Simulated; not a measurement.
Start of a relaxation of Hf-slab on GaN-ML (a run towards one local minimum of the spacing) (facing atoms over hollows or bridges; GaN-ML a predicted or substrate-bound sheet, here free; layers strained to one cell):

```yaml
crystal:
  lattice:
    - [3.20705, 0.00000, 0.00000]
    - [-1.60352, 2.77738, 0.00000]
    - [0.00000, 0.00000, 28.60000]
  atoms:
    - { symbol: Ga, position: [0.33333, 0.66667, 0.31469] }
    - { symbol: N, position: [0.66666, 0.33333, 0.31469] }
    - { symbol: Hf, position: [0.00000, 0.00000, 0.42308] }
    - { symbol: Hf, position: [0.66666, 0.33333, 0.51049] }
    - { symbol: Hf, position: [0.00000, 0.00000, 0.59790] }
    - { symbol: Hf, position: [0.66666, 0.33333, 0.68531] }
```

The numbers are results of PBE+D3(BJ) (plane waves to 420 eV, PAW), not measurements. No spin–orbit coupling. Its k-point mesh 15×15×1, Fermi–Dirac width 0.05 eV. A dipole correction is on.

Held fixed: the whole cell; x and y of atoms 5, 6 are held; free forces relaxed under 0.012 eV/Å.

**Question.** What does it relax into, and how much energy is released?

**Answer.** The energy falls by 0.330 eV, and the end has space group P3m1, which the start had and the run cannot lower; the largest move of an atom within the cell is 0.549 Å (Ga1).

```yaml
crystal:
  lattice:
    - [3.20705, 0.00000, 0.00000]
    - [-1.60352, 2.77738, 0.00000]
    - [0.00000, 0.00000, 28.60000]
  atoms:
    - { symbol: Ga, position: [0.33333, 0.66667, 0.33390] }
    - { symbol: N, position: [0.66667, 0.33333, 0.32304] }
    - { symbol: Hf, position: [0.00000, 0.00000, 0.41903] }
    - { symbol: Hf, position: [0.66667, 0.33333, 0.50183] }
    - { symbol: Hf, position: [0.00000, 0.00000, 0.59315] }
    - { symbol: Hf, position: [0.66667, 0.33333, 0.67521] }
```
